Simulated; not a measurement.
A computed series for CaF2: point defects

Base system: an 18-atom supercell of CaF2 in the fluorite structure (space group Fm-3m, No. 225) at its relaxed geometry.

```xyz
18
Lattice="2.7196 5.4391 2.7196 2.7196 -5.4391 2.7196 5.4391 2.7196 -2.7196" Properties=species:S:1:pos:R:3 pbc="T T T"
Ca     5.4391     0.0000     0.0000
Ca     0.0000     0.0000     0.0000
Ca     2.7196     2.7196     0.0000
Ca     5.4391     5.4391     0.0000
Ca     2.7196     0.0000     2.7196
Ca     5.4391     2.7196     2.7196
F      6.7989     1.3598     1.3598
F      1.3598     1.3598     1.3598
F      4.0794     4.0794     1.3598
F      4.0794     1.3598    -1.3598
F      4.0794     1.3598     4.0794
F      4.0794    -1.3598     1.3598
F      6.7989    -1.3598     1.3598
F      1.3598    -1.3598     1.3598
F      4.0794     1.3598     1.3598
F      6.7989     4.0794     1.3598
F      4.0794    -1.3598     4.0794
F      6.7989     1.3598     4.0794
```

One neutral defect a cell, atoms relaxed at fixed cell.

Level of theory: r2SCAN/PAW, scalar-relativistic without spin-orbit coupling.

| change | gap of the supercell | total moment of the cell | pressure | largest displacement of a host atom from its site in the perfect cell |
|---|---|---|---|---|
| perfect supercell | 8.03 eV | – | 0.0 GPa | – |
| Sr on a Ca site | ___ | 0.0 μB | ___ | ___ |
| Ca interstitial (started 2.36 Å from the nearest host atom) | 0.25 eV | 0.0 μB | 9.2 GPa | 0.42 Å |
| F interstitial (started 1.90 Å from the nearest host atom) | 0.98 eV | 1.0 μB | 2.4 GPa | 0.19 Å |

**Question.** Some entries are withheld; estimate them.

**Answer.** 
- Sr on a Ca site, gap of the supercell: 8.10 eV
- Sr on a Ca site, pressure: 3.1 GPa
- Sr on a Ca site, largest displacement of a host atom from its site in the perfect cell: 0.08 Å

In so small a cell the defect repeats every few ångströms: this is an ordered compound, not a dilute defect. The F interstitial started unshaken, at a place without symmetry; the other defects started slightly shaken. Sr on a Ca site is closed-shell and has no moment. For the Ca interstitial the starting moments died away; another magnetic solution may exist.
